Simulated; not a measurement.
Unnamed-code run on InSe (P-6m2, 8 atoms in the cell): self-consistent single point

Computed with LDA (PW92), PAW files made with PBE (plane waves; the unnamed code).

The input file:

Unnamed-code input:
```yaml
# InSe
crystal:
  lattice:
    - [4.047330, 0.000000, 0.000000]
    - [-2.023665, 3.505091, 0.000000]
    - [0.000000, 0.000000, 18.052060]
  atoms:
    - { symbol: In, position_ang: [0.000000, 0.000000, 10.423079] }
    - { symbol: In, position_ang: [0.000000, 0.000000, 7.628981] }
    - { symbol: In, position_ang: [-0.000002, 2.336729, 16.655011] }
    - { symbol: In, position_ang: [-0.000002, 2.336729, 1.397049] }
    - { symbol: Se, position_ang: [2.023667, 1.168362, 15.398407] }
    - { symbol: Se, position_ang: [2.023667, 1.168362, 2.653653] }
    - { symbol: Se, position_ang: [-0.000002, 2.336729, 11.680044] }
    - { symbol: Se, position_ang: [-0.000002, 2.336729, 6.372016] }
basis:
  ecutwfc: 420.0 eV
kpoints:
  mp_grid:
    grid: [5, 5, 1]
hamiltonian:
  xc: lda
  pseudopotentials:
    paw: { folder: ./paw }
    kind: paw
scf:
  occupations:
    method: fermi_dirac
    width: 0.01 eV
output:
  forces: true
  eigenvalues: true
  stress: true
```

The program printed (abridged):

```
WARN the atoms were moved onto the symmetric positions of the space group found under crystal.symmetry.tolerance 1.0e-5 (fractional …
WARN dft: RAYON_NUM_THREADS=1 ignored (pool sized by the plan → 1); use --threads N
Pseudopotentials: kind: paw
Pseudopotential: In, paw, valence charge 13
Pseudopotential: Se, paw, valence charge 16
Crystal: 8 atoms, lattice volume = 256.091 Å³
Basis set: ecut = 420 eV, 4981 PW (Γ)
Bands: 70, of which v1, the nominal top of the filled ones, is band 58 counted from 1 (57 counted from 0)
Symmetry: 12 space group operations
Space group: P-6m2 (ITA 187), of the structure as read, at distance tolerance 6.4e-5 Å
k-points: 5 of 25 (time reversal used)
PAW frozen core: In, regenerated for the run's functional, and the local potential with it
PAW frozen core: Se, regenerated for the run's functional, and the local potential with it
Initial density: superposition of atomic densities (chi_scale 0.1, normalization cell, long waves kept (reshape's long-wave potential 0.79 eV rms))
Initial wavefunctions: pseudopotential atomic-orbital guess
Eigensolver: davidson
Functional: x = slater, c = lda
SCF iter   1: F=—  HF=-43370.869935 eV  |F-HF|=—  |Δ(HF+E_count)|=         —  Δρ=4.57e-2  dr2=2.99e1  ethr=3.10e-3  ⟨swp⟩=6.0  Hψ=1365  notcnv=0
all-band conjugate gradients solve this SCF's bands
preconditioner: auto → Resta (q_TF=auto, 2.391 Å⁻¹)
SCF iter   2: F=—  HF=-43365.935422 eV  |F-HF|=—  |Δ(HF+E_count)|=    4.93e0  Δρ=1.89e-2  dr2=1.30e0  ethr=3.10e-3  ⟨swp⟩=4.8  Hψ=728  notcnv=0  defer=36
SCF iter   3: F=—  HF=-43365.553053 eV  |F-HF|=—  |Δ(HF+E_count)|=   3.82e-1  Δρ=1.03e-2  dr2=2.27e-1  ethr=1.12e-3  ⟨swp⟩=3.2  Hψ=672  notcnv=0  defer=40
SCF iter   4: F=—  HF=-43365.463244 eV  |F-HF|=—  |Δ(HF+E_count)|=   8.98e-2  Δρ=1.27e-3  dr2=1.18e-2  ethr=1.96e-4  ⟨swp⟩=2.0  Hψ=450  notcnv=0  defer=40
SCF iter   5: F=—  HF=-43365.457854 eV  |F-HF|=—  |Δ(HF+E_count)|=   5.39e-3  Δρ=7.34e-4  dr2=1.88e-3  ethr=1.02e-5  ⟨swp⟩=3.0  Hψ=634  notcnv=0  defer=40
SCF iter   6: F=—  HF=-43365.458171 eV  |F-HF|=—  |Δ(HF+E_count)|=   3.17e-4  Δρ=2.02e-4  dr2=4.35e-4  ethr=1.62e-6  ⟨swp⟩=2.0  Hψ=392  notcnv=0  defer=40
SCF iter   7: F=—  HF=-43365.458129 eV  |F-HF|=—  |Δ(HF+E_count)|=   4.19e-5  Δρ=6.59e-5  dr2=5.11e-5  ethr=3.75e-7  ⟨swp⟩=2.0  Hψ=363  notcnv=0  defer=40
SCF iter   8: F=—  HF=-43365.458098 eV  |F-HF|=—  |Δ(HF+E_count)|=   3.11e-5  Δρ=1.58e-5  dr2=1.12e-6  ethr=4.41e-8  ⟨swp⟩=2.4  Hψ=466  notcnv=0  defer=40
SCF iter   9: F=—  HF=-43365.458098 eV  |F-HF|=—  |Δ(HF+E_count)|=   3.14e-7  Δρ=6.24e-6  dr2=4.44e-7  ethr=8.62e-11  ⟨swp⟩=12.4  Hψ=1915  notcnv=0
SCF iter  10: F=-43365.458098 eV  HF=-43365.458098 eV  |F-HF|=1.88e-8  |Δ(HF+E_count)|=   4.29e-8  Δρ=2.56e-6  dr2=4.00e-8  ethr=8.62e-11  ⟨swp⟩=3.2  Hψ=1308  notcnv=0
SCF 1 converged in 10 iterations: F = -43365.458098 eV  dr2 = 4.00e-8
SCF converged after 10 iterations
Free energy (F): -43365.458098 eV
Harris-Foulkes:  -43365.458098 eV  (|F-HF|=1.88e-8)
Internal energy: -43365.458098 eV  (E = F + TS)
E sigma→0 (E₀):  -43365.458098 eV
Fermi energy:    5.744098 eV
--- Per-component energies (eV) ---
  E_band       = -2005.110695
  E_kinetic    = 1319.246051
  E_local      = -17664.802861  (includes V_loc(G=0)·N_el)
  E_nonlocal   = -79.960431
  E_hartree    = 8517.042785
  E_xc         = -904.132659
  E_vxc        = -720.581361  (∫ρ·V_xc dr)
  E_paw        = -24461.093319  (= ΣΔE_a)
  E_vpaw       = -1893.099871  (= ΣTr[D̂ρ^β])
  E_aug_tail   = -0.001154  (compensation charges beyond the density's cutoff)
  E_ewald      = -10101.764088
  E_core_change = 10.007578  (= ΣΔE_core)
  E_smearing   = -0.000000  (= −TS)
  E_closure    = 0.000000  (closes the sum)
  Σ components = -43365.458098   (vs F -43365.458098, Δ=0.00e0)
--- Forces (eV/Å), atoms counted from 1 ---
  atom   1  In     0.00000000    -0.00000000    -0.01739818
  atom   2  In     0.00000000    -0.00000000     0.01739818
  atom   3  In     0.00000000    -0.00000000     0.02008902
  atom   4  In     0.00000000    -0.00000000    -0.02008902
  atom   5  Se     0.00000000     0.00000000     0.15706411
  atom   6  Se     0.00000000     0.00000000    -0.15706411
  atom   7  Se    -0.00000000     0.00000000    -0.15723034
  atom   8  Se     0.00000000     0.00000000     0.15723034
  max |Σ_I F_I| component: 6.51e-17 eV/Å
--- Stress (GPa, compression-positive) ---
       -2.276127       0.000000       0.000000
        0.000000      -2.276127       0.000000
        0.000000       0.000000      -2.123887
  P = ⅓ Tr σ = -2.2254 GPa (-22.254 kbar)
  The stress holds the Pulay correction. Without it, at fixed plane waves, as pw.x and ABINIT print it: P = -2.2402 GPa
--- Band table (eV; the first three rows and the last of 5) ---
  k-point 0: bands = ["-41.8778", "-41.8778", "-41.8778", "-41.8778", "-41.8719", "-41.8719", "-41.8719", "-41.8719", "-41.8453", "-41.8453", "-41.8453", "-41.8453", "-41.8392", "-41.8392", "-41.8392", "-41.8392", "-41.8335", "-41.8335", "-41.8274", [...]
  k-point 1: bands = ["-41.8778", "-41.8778", "-41.8777", "-41.8777", "-41.8719", "-41.8719", "-41.8718", "-41.8718", "-41.8453", "-41.8453", "-41.8453", "-41.8453", "-41.8392", "-41.8392", "-41.8392", "-41.8392", "-41.8335", "-41.8335", "-41.8273", [...]
  k-point 2: bands = ["-41.8778", "-41.8778", "-41.8776", "-41.8776", "-41.8719", "-41.8719", "-41.8717", "-41.8717", "-41.8454", "-41.8454", "-41.8453", "-41.8453", "-41.8393", "-41.8393", "-41.8392", "-41.8392", "-41.8334", "-41.8334", "-41.8273", [...]
  k-point 4: bands = ["-41.8777", "-41.8777", "-41.8776", "-41.8776", "-41.8718", "-41.8718", "-41.8717", "-41.8717", "-41.8454", "-41.8454", "-41.8453", "-41.8453", "-41.8393", "-41.8393", "-41.8392", "-41.8392", "-41.8334", "-41.8334", "-41.8272", [...]
```

The run converged in 10 iterations.

The starting cell comes from a database of computed structures (which also holds hypothetical and non-ambient phases and stackings), without a prior relaxation at this level. The unnamed code's pressure includes its estimate of the finite-basis (Pulay) stress.
